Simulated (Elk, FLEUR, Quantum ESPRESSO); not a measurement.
# Code comparison for EuMg₂Sb₂ (P-3m1, 5 atoms in the cell)

Self-consistent single point.

```
CELL_PARAMETERS angstrom
      4.70728     0.00000     0.00000
     -2.35364     4.07662     0.00000
      0.00000     0.00000     7.71640
ATOMIC_POSITIONS crystal
  Eu 0.00000 0.00000 0.00000
  Mg 0.66667 0.33333 0.36914
  Mg 0.33333 0.66667 0.63086
  Sb 0.33333 0.66667 0.25300
  Sb 0.66667 0.33333 0.74700
```
Moments meant for the start (each program seeds them in its own way; μB, in the order of the atoms Eu Mg Mg Sb Sb): 7.0 0.0 0.0 0.0 0.0.

All programs got the same cell, k-point mesh and kind of occupations, and the same starting moments (in FLEUR's words: jspins = 2; fermiSmearingEnergy = 0.00367493 Htr; mesh (inpgen div1-3) = 4 4 2); potentials, basis and cutoffs are each program's usual ones.

| code | model | largest force (eV/Å) | size of the net moment (μB/atom) | cutoff |
|---|---|---|---|---|
| FLEUR | PBEsol, all-electron FLAPW (FLEUR), scalar-relativistic valence | 0.172 | 1.39 | Kmax 4 1/bohr |
| Elk | PBEsol, all-electron FP-LAPW, Elk's shipped species files, default APW+lo basis | – | 1.40 | default |
| Quantum ESPRESSO | PBEsol, SSSP 1.1.2 efficiency (PBE) pseudopotentials | 0.294 | 0.01 | 50 Ry |

Size of the force on each atom (eV/Å): Sizes of forces hide their directions.

| code | Eu1 | Mg2 | Mg3 | Sb4 | Sb5 |
|---|---|---|---|---|---|
| FLEUR | 0.000 | 0.020 | 0.020 | 0.172 | 0.172 |
| Quantum ESPRESSO | 0.000 | 0.095 | 0.095 | 0.294 | 0.294 |

A dash marks a value that a program does not give, or that is left out as unsure.

The net moments differ, which can mean other magnetic states; other values may part for that reason too.

The spread over the programs that give each value: largest force within 0.122 eV/Å; size of the net moment within 1.39 μB/atom.

The starting cell comes from a database of computed structures (which also holds hypothetical and non-ambient phases and stackings), without a prior relaxation at this level. On FLEUR's run: Spin-orbit coupling is off. With one magnetic atom in the cell only a parallel order is possible. With U or open f shells several self-consistent states can exist. The f electrons are in the valence without U or exact exchange, which can misplace them near the Fermi level. Spin-orbit terms, which matter for f shells, are left out. Values depend on the basis (sphere radii, cutoffs, local orbitals), which need not be converged.

**Question.** Why do the programs differ, and what cannot be compared?

**Answer.** Mainly, Quantum ESPRESSO ended in another magnetic state: it lost the moment of about 7 μB that Eu²⁺ (4f⁷) should carry and that FLEUR and Elk keep. Its forces belong to that wrong state, so they cannot be compared with FLEUR's as a test of potentials or basis. Smaller differences can come from the potentials, where these differ, and from what each basis and cutoff leave unconverged. The valence holds different numbers of electrons (FLEUR 67, Quantum ESPRESSO 51). The zero of total energies and Fermi levels follows the potentials and each program's conventions, so they are not compared here. FLEUR and Elk treat all electrons, but the usual bases taken here (sphere radii, linearisation, local orbitals, empty states) were not tested for convergence, so the values are no reference for the others. Site moments depend on each program's spheres or projections; the total moment of the cell does not.

The shared mesh is coarse (it stands for a supercell whose shortest vector is 15 Å), so the values are not converged in it.

Left out of this page: unnamed code (with a known weakness of the program).
